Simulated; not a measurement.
Start of a relaxation of monoclinic HfO2 (1 0 0) on litharge SnO (1 1 0) (film strained to the substrate, started from cuts of the bulks and a machine-learned relaxation; slabs O8Sn10 and O20Hf8, which can lie off the formulas), prepared with a machine-learned potential:

```
CELL_PARAMETERS angstrom
      5.47021     0.00000     0.01591
      0.00000     5.06268    -0.04327
     -1.29496     1.88870    24.89071
ATOMIC_POSITIONS crystal
  O  0.68132 0.05193 0.11500
  O  0.17661 0.77364 0.11041
  Sn 0.36245 0.61216 0.00687
  Sn 0.86504 0.15687 0.00653
  O  0.90767 0.78117 0.21770
  O  0.40341 0.99643 0.21539
  Sn 0.82988 0.68294 0.13635
  Sn 0.32459 0.12648 0.13308
  O  0.57871 0.84220 0.31782
  O  0.09168 0.87472 0.32088
  Sn 0.25527 0.66601 0.25845
  Sn 0.74515 0.09654 0.25398
  O  0.22893 0.75851 0.43569
  O  0.75812 0.91460 0.41826
  Sn 0.86366 0.62686 0.36705
  Sn 0.38239 0.04258 0.37779
  Sn 0.45757 0.42928 0.49152
  Sn 0.97568 0.86427 0.48914
  O  0.20397 0.63330 0.55027
  O  0.64651 0.85736 0.52362
  O  0.11937 0.18474 0.52035
  O  0.68839 0.39224 0.56626
  Hf 0.05193 0.30727 0.59619
  Hf 0.60240 0.20329 0.68900
  Hf 0.10236 0.77708 0.68956
  Hf 0.56810 0.73009 0.59974
  O  0.13695 0.52724 0.75801
  O  0.42457 0.91003 0.73032
  O  0.92191 0.03818 0.73138
  O  0.63520 0.40313 0.75747
  O  0.30563 0.00728 0.62963
  O  0.34120 0.48869 0.65089
  O  0.84995 0.51041 0.65468
  O  0.81698 0.99641 0.63340
  Hf 0.95908 0.23728 0.80066
  Hf 0.50640 0.13760 0.89429
  Hf 0.00607 0.70370 0.89399
  Hf 0.45900 0.66484 0.80065
  O  0.04915 0.46324 0.96448
  O  0.32123 0.85592 0.93518
  O  0.82169 0.95885 0.93503
  O  0.54922 0.33317 0.96470
  O  0.19720 0.94008 0.83534
  O  0.26327 0.42795 0.85794
  O  0.76233 0.43742 0.85758
  O  0.69657 0.93940 0.83548
```

Computed with PBE (plane waves to 420 eV, PAW). No spin–orbit coupling; the runs are not spin-polarised. Its k-point mesh 4×5×1, Fermi–Dirac width 0.05 eV.

Held fixed: cell quantities a, b, gamma; free forces relaxed under 0.04 eV/Å.

Q: What does it relax into, and how much energy is released?

A: The energy falls by 1.507 eV, and the end has space group P1.

```
CELL_PARAMETERS angstrom
      5.47023    -0.00003     0.00304
     -0.00011     5.06283     0.02047
     -1.35461     2.20522    25.24827
ATOMIC_POSITIONS crystal
  O  0.88358 0.60422 0.12611
  O  0.41359 0.39052 0.16041
  Sn 0.27573 0.64471 0.99694
  Sn 0.77855 0.19588 0.99742
  O  0.11756 0.60618 0.24239
  O  0.62613 0.82092 0.22221
  Sn 0.07100 0.37564 0.17990
  Sn 0.54537 0.77209 0.13687
  O  0.77301 0.85562 0.32606
  O  0.26828 0.86207 0.32197
  Sn 0.47888 0.57100 0.28360
  Sn 0.95079 0.94881 0.25771
  O  0.17557 0.90383 0.42901
  O  0.72207 0.74018 0.43444
  Sn 0.00767 0.61428 0.38233
  Sn 0.48955 0.06252 0.38018
  Sn 0.44267 0.39928 0.48521
  Sn 0.93623 0.92366 0.48955
  O  0.13972 0.72431 0.55005
  O  0.59990 0.01703 0.52104
  O  0.06164 0.25966 0.51809
  O  0.63955 0.51431 0.55431
  Hf 0.98990 0.38929 0.59117
  Hf 0.52850 0.27615 0.68296
  Hf 0.03005 0.85324 0.68312
  Hf 0.49876 0.82005 0.59160
  O  0.06040 0.59423 0.75055
  O  0.34963 0.98202 0.72538
  O  0.84917 0.10785 0.72575
  O  0.55944 0.47256 0.75045
  O  0.24636 0.09302 0.62581
  O  0.27415 0.57053 0.64594
  O  0.77642 0.59009 0.64742
  O  0.74858 0.08279 0.62755
  Hf 0.88135 0.30231 0.79410
  Hf 0.41998 0.18504 0.88608
  Hf 0.91915 0.75916 0.88579
  Hf 0.38127 0.72443 0.79427
  O  0.95207 0.51612 0.95773
  O  0.24443 0.88698 0.92557
  O  0.74467 0.01941 0.92581
  O  0.45292 0.35923 0.95832
  O  0.12255 0.99891 0.82833
  O  0.17302 0.48070 0.85002
  O  0.67256 0.49562 0.84996
  O  0.62240 0.99688 0.82853
```
